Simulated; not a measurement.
# MgSe: response to strain

Base system: MgSe in the rock salt structure (space group Fm-3m, No. 225; a = 5.4498 Å). Axes: x, y, z lie along the cube axes.

Strains are applied to the cell and any free atomic positions relax; under biaxial strain the out-of-plane vector relaxes too.

All numbers come from Kohn–Sham DFT with the PBEsol functional, run with PAW and 420 eV plane waves, no spin-orbit coupling.

```json
[
 {"variant": "base", "space group": "Fm-3m (No. 225)", "smallest direct gap": "2.50 eV", "band gap": "1.78 eV", "electron mass": "0.49 mₑ along k, 0.23 mₑ across (at X)"},
 {"variant": "biaxial strain +1.79 %, plane normal [110], relaxed out of plane", "space group": "Immm (No. 71)", "smallest direct gap": "2.21 eV", "band gap": "1.61 eV", "electron mass": "0.48 mₑ along k, 0.24 mₑ across (at T)"},
 {"variant": "isotropic strain +5.73 %", "space group": "Fm-3m (No. 225)", "smallest direct gap": "[?]", "band gap": "[?]", "electron mass": "[?]"},
 {"variant": "uniaxial strain ε_yy = −5.68 %", "space group": "I4/mmm (No. 139)", "smallest direct gap": "2.81 eV", "band gap": "1.61 eV", "electron mass": "0.43 mₑ along k, 0.26 mₑ across (at X)"},
 {"variant": "uniaxial strain ε_yy = +5.74 %", "space group": "I4/mmm (No. 139)", "smallest direct gap": "2.00 eV", "band gap": "1.48 eV", "electron mass": "0.45 mₑ along k, 0.24 mₑ across (at X)"},
 {"variant": "uniaxial strain ε_zz = +1.47 %", "space group": "I4/mmm (No. 139)", "smallest direct gap": "2.36 eV", "band gap": "1.69 eV", "electron mass": "0.48 mₑ along k, 0.24 mₑ across (at X)"}
]
```

### Question
Complete the table.

### Answer

- isotropic strain +5.73 %, smallest direct gap: 1.53 eV
- isotropic strain +5.73 %, band gap: 1.51 eV
- isotropic strain +5.73 %, electron mass: 0.46 mₑ along k, 0.23 mₑ across (at X)

A biaxial case was relaxed in a doubled cell and then solved in the primitive one. Effective masses come from finite differences of ±0.01 Å⁻¹. Along k means along the line from Γ to the band edge. Whether these cells are dynamically stable was not tested.
